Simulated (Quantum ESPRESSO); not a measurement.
Output of a Quantum ESPRESSO run (abridged):

```
     file Rb.pbe-spn-kjpaw_psl.1.0.0.UPF: wavefunction(s)  4S renormalized
     G-vector sticks info
     --------------------
     sticks:   dense  smooth     PW     G-vecs:    dense   smooth      PW
     Sum        1743    1001    291                46049    19861    3151

     bravais-lattice index     =            3
     lattice parameter (alat)  =      10.5168  a.u.
     unit-cell volume          =     581.5950 (a.u.)^3
     number of atoms/cell      =            1
     number of atomic types    =            1
     number of electrons       =         9.00
     number of Kohn-Sham states=            9
     kinetic-energy cutoff     =      40.0000  Ry
     charge density cutoff     =     280.0000  Ry
     scf convergence threshold =      1.0E-09
     mixing beta               =       0.7000
     number of iterations used =            8  plain     mixing
     Exchange-correlation= SLA  PW   PBX  PBC
                           (   1   4   3   4   0   0   0)

     crystal axes: (cart. coord. in units of alat)
               a(1) = (   0.500000   0.500000   0.500000 )
               a(2) = (  -0.500000   0.500000   0.500000 )
               a(3) = (  -0.500000  -0.500000   0.500000 )

     reciprocal axes: (cart. coord. in units 2 pi/alat)
               b(1) = (  1.000000  0.000000  1.000000 )
               b(2) = ( -1.000000  1.000000  0.000000 )
               b(3) = (  0.000000 -1.000000  1.000000 )

     ./Rb.pbe-spn-kjpaw_psl.1.0.0.UPF
     Pseudo is Projector augmented-wave + core cor, Zval =  9.0
     Shape of augmentation charge: PSQ
     Using radial grid of 1219 points,  6 beta functions with:
     Q(r) pseudized with 0 coefficients

     atomic species   valence    mass     pseudopotential
     Rb                9.00    85.46780     Rb( 1.00)

     48 Sym. Ops., with inversion, found

     point group O_h (m-3m)
     there are 10 classes
   Cartesian axes

     site n.     atom                  positions (alat units)
         1        Rb     tau(   1) = (   0.0000000   0.0000000   0.0000000  )

   Crystallographic axes

     site n.     atom                  positions (cryst. coord.)
         1        Rb     tau(   1) = (  0.0000000  0.0000000  0.0000000  )

     number of k points=    56  Gaussian smearing, width (Ry)=  0.0200
                       cart. coord. in units 2pi/alat
        k(    1) = (   0.0000000   0.0000000   0.0000000), wk =   0.0015026
        k(    2) = (   0.0000000  -0.0909091   0.0909091), wk =   0.0180316
        k(    3) = (   0.0000000  -0.1818182   0.1818182), wk =   0.0180316
   [... 53 lines left out ...]

     Dense  grid:    46049 G-vectors     FFT dimensions: (  50,  50,  50)

     Smooth grid:    19861 G-vectors     FFT dimensions: (  40,  40,  40)

     Initial potential from superposition of free atoms

     starting charge       8.9779, renormalised to       9.0000

     Self-consistent Calculation

     iteration #  1     ecut=    40.00 Ry     beta= 0.70
     Davidson diagonalization with overlap

---- Real-time Memory Report at c_bands before calling an iterative solver
           191 MiB given to the printing process from OS
            48 MiB allocation reported by mallinfo(arena+hblkhd)
------------------
     ethr =  1.00E-02,  avg # of iterations =  6.7

     Threshold (ethr) on eigenvalues was too large:
     Diagonalizing with lowered threshold

     Davidson diagonalization with overlap

---- Real-time Memory Report at c_bands before calling an iterative solver
           214 MiB given to the printing process from OS
            60 MiB allocation reported by mallinfo(arena+hblkhd)
------------------
     ethr =  1.36E-05,  avg # of iterations =  7.9

     total energy              =    -239.92002968 Ry
     estimated scf accuracy    <       0.00122608 Ry

     iteration #  2     ecut=    40.00 Ry     beta= 0.70
     Davidson diagonalization with overlap

---- Real-time Memory Report at c_bands before calling an iterative solver
           218 MiB given to the printing process from OS
            63 MiB allocation reported by mallinfo(arena+hblkhd)
------------------
     ethr =  1.36E-05,  avg # of iterations =  2.0

     total energy              =    -239.92027434 Ry
     estimated scf accuracy    <       0.00008313 Ry

     iteration #  3     ecut=    40.00 Ry     beta= 0.70
     Davidson diagonalization with overlap

---- Real-time Memory Report at c_bands before calling an iterative solver
           219 MiB given to the printing process from OS
            64 MiB allocation reported by mallinfo(arena+hblkhd)
------------------
     ethr =  9.24E-07,  avg # of iterations =  2.9

     total energy              =    -239.92028420 Ry
     estimated scf accuracy    <       0.00000651 Ry

     iteration #  4     ecut=    40.00 Ry     beta= 0.70
     Davidson diagonalization with overlap

---- Real-time Memory Report at c_bands before calling an iterative solver
           219 MiB given to the printing process from OS
            64 MiB allocation reported by mallinfo(arena+hblkhd)
------------------
     ethr =  7.23E-08,  avg # of iterations =  1.8

     total energy              =    -239.92028493 Ry
     estimated scf accuracy    <       0.00000012 Ry

     iteration #  5     ecut=    40.00 Ry     beta= 0.70
     Davidson diagonalization with overlap

---- Real-time Memory Report at c_bands before calling an iterative solver
           220 MiB given to the printing process from OS
            65 MiB allocation reported by mallinfo(arena+hblkhd)
------------------
     ethr =  1.29E-09,  avg # of iterations =  2.9

     total energy              =    -239.92028498 Ry
     estimated scf accuracy    <       0.00000003 Ry

     iteration #  6     ecut=    40.00 Ry     beta= 0.70
     Davidson diagonalization with overlap

---- Real-time Memory Report at c_bands before calling an iterative solver
           220 MiB given to the printing process from OS
            66 MiB allocation reported by mallinfo(arena+hblkhd)
------------------
     ethr =  3.49E-10,  avg # of iterations =  2.0

     End of self-consistent calculation

          k = 0.0000 0.0000 0.0000 (  2491 PWs)   bands (ev):

   -26.6668 -10.7023 -10.7023 -10.7023   0.1660   5.9410   5.9410   5.9410
     6.9115

     occupation numbers
     1.0000   1.0000   1.0000   1.0000   1.0000   0.0000   0.0000   0.0000
     0.0000

          k = 0.0000-0.0909 0.0909 (  2489 PWs)   bands (ev):

   -26.6664 -10.7118 -10.7054 -10.7024   0.2686   5.7835   5.7987   6.0368
     6.7051

     occupation numbers
     1.0000   1.0000   1.0000   1.0000   1.0000   0.0000   0.0000   0.0000
     0.0000

   [... 54 blocks of this kind left out ...]

     the Fermi energy is     2.2104 ev

!    total energy              =    -239.92028499 Ry
     estimated scf accuracy    <          2.9E-11 Ry
     smearing contrib. (-TS)   =      -0.00237583 Ry
     internal energy E=F+TS    =    -239.91790915 Ry

     The total energy is F=E-TS. E is the sum of the following terms:
     one-electron contribution =     -24.49744434 Ry
     hartree contribution      =      13.90758946 Ry
     xc contribution           =     -19.24365021 Ry
     ewald contribution        =     -28.02924430 Ry
     one-center paw contrib.   =    -182.05515975 Ry
      -> PAW hartree energy AE =      28.54559176 Ry
      -> PAW hartree energy PS =     -28.43101181 Ry
      -> PAW xc energy AE      =    -200.57467852 Ry
      -> PAW xc energy PS      =      18.40493882 Ry
      -> total E_H with PAW    =      14.02216940 Ry
      -> total E_XC with PAW   =    -201.41338991 Ry

     convergence has been achieved in   6 iterations

     Forces acting on atoms (cartesian axes, Ry/au):

     atom    1 type  1   force =     0.00000000    0.00000000    0.00000000

     Total force =     0.000000     Total SCF correction =     0.000000

          total   stress  (Ry/bohr**3)                   (kbar)     P=        1.71
   0.00001164  -0.00000000   0.00000000            1.71       -0.00        0.00
  -0.00000000   0.00001164  -0.00000000           -0.00        1.71       -0.00
   0.00000000  -0.00000000   0.00001164            0.00       -0.00        1.71

   JOB DONE.
```

### Question
Write an input that gives this output.

### Answer
Other spellings and defaults could give the same log, and not every line can be read from it. The input that was run (DFT, PBE, plane waves, PSlibrary PAW (PBE) pseudopotentials):

```fortran
&CONTROL
    calculation = 'scf'
    prefix = 'Rb'
    outdir = './work'
    pseudo_dir = './'
    verbosity = 'high'
    tprnfor = .true.
    tstress = .true.
/
&SYSTEM
    ibrav = 3
    celldm(1) = 10.51679832
    nat = 1
    ntyp = 1
    ecutwfc = 40
    ecutrho = 280
    occupations = 'smearing'
    smearing = 'gauss'
    degauss = 0.019992
/
&ELECTRONS
    conv_thr = 1.0d-9
/
ATOMIC_SPECIES
Rb    85.4678  Rb.pbe-spn-kjpaw_psl.1.0.0.UPF
ATOMIC_POSITIONS {angstrom}
Rb    0.00000000    0.00000000    0.00000000
K_POINTS {automatic}
11 11 11  0 0 0
```

The starting cell has typed, rounded lattice constants, without a prior relaxation at this level. Its lattice was rescaled by a random factor within 2.5 % of one.
